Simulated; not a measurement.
The starting structures come from a database of crystals and need not be the phases stable at ambient conditions.

By PBEsol, the system below comes out a metal.

Number of open channels of spin up (imposed ferromagnetic order) at the Fermi level over the two-dimensional zone of FeNi (P4/mmm, not sure to be the ambient phase, 2 atoms a cell, 11.1 Å³ an atom, -6 GPa at this level), current along the normal of (110), in fractions of the in-plane reciprocal vectors; no spin-orbit coupling.

Calculation: PBEsol (plane waves, PAW).

```
|99330633333333333333360339|
|93300003333333333333000033|
|93000000333333333330000003|
|90000000033333333300000000|
|36000000003333333000000006|
|33000000000333330000000003|
|33300000000003000000000033|
|33330000000000000000000333|
|33333000000000000000003333|
|33333300000000000000033333|
|33333330000000000000333333|
|33333330000000000000333333|
|33333333000000000003333333|
|33333330000000000000333333|
|33333330000000000000333333|
|33333300000000000000033333|
|33333000000000000000003333|
|33330000000000000000000333|
|33300000000003000000000033|
|33000000000333330000000003|
|36000000003333333000000006|
|90000000033333333300000000|
|93000000333333333330000003|
|93300003333333333333000033|
|99330633333333333333360339|
|99399333333333333333339939|
```
Scale: ten equal steps from 1 (start of '0') to 4 (end of '9'), in the order '0123456789'; x runs from -0.500 to 0.462, y from -0.500 (bottom) to 0.462 (top).

Task: The cell's area is 12.54 Å². Estimate the mean number of channels and the conductance per area of one spin.

Result: Mean 1.55 channels, 0 % of the zone closed; G/A = 3.874 × 10⁻⁵ S × 1.55 / 12.54 Å² = 0.48 × 10¹⁵ S/m².
